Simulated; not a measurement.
Consider the energy of one form of Si over another. The value is E(A) − E(B), in meV per atom.

A: Si (R-3), 8 atoms in the cell; this is a cell whose start was taken from, or built on, an entry of a structure database, and that this text hasn't matched to a measured one, k-point mesh 8×8×8 on the run's own vectors.
```
CELL_PARAMETERS angstrom
      0.00000     0.00000     5.66289
     -4.72194    -2.72622    -1.88763
      4.72194    -2.72622    -1.88763
ATOMIC_POSITIONS crystal
  Si 0.52166 0.50186 0.80374
  Si 0.47834 0.49814 0.19626
  Si 0.71792 0.19626 0.69811
  Si 0.28208 0.80374 0.30189
  Si 0.01981 0.30189 0.49814
  Si 0.98019 0.69811 0.50186
  Si 0.71398 0.00000 0.00000
  Si 0.28602 0.00000 0.00000
```

B: Si (diamond, Fd-3m), 2 atoms in the cell, k-point mesh 10×10×10 on the run's own vectors.
```xyz
2
Lattice="0.0000 2.7350 2.7350 2.7350 0.0000 2.7350 2.7350 2.7350 0.0000" Properties=species:S:1:pos:R:3 pbc="T T T"
Si     4.1025     4.1025     4.1025
Si     2.7350     2.7350     2.7350
```

Plane-wave PAW calculations with the program, its default PAW set, cutoff 420 eV, 500 eV for r2SCAN. The structures are at rest with PBE; other levels are single points on them. HSE06 runs on coarser k-point meshes, mended by the PBE difference between the two meshes. Neutral cells; Fermi-Dirac smearing of at most 0.05 eV in the solids, energies taken to zero width. The lattices are those relaxed with PBE, so at other levels the solids can be strained, which adds to the spread. A dispersion term (D3(BJ), or D4 for r2SCAN) was computed beside these levels and is taken off wherever the name lacks it. Static lattices, no vibrational contributions. No structure search was made; lower ones may exist. No phonons were computed, so the higher form may be unstable once its symmetry is let go.

Give the value at the level HSE06.

178 meV/atom for A less B, so Si (diamond, Fd-3m) (B) lies lower.

How does the value move with the functional?


```csv
Level,value (meV/atom),less HSE06
r2SCAN,196,18
```

The levels shown span 18 meV/atom, from HSE06 (178) to r2SCAN (196).
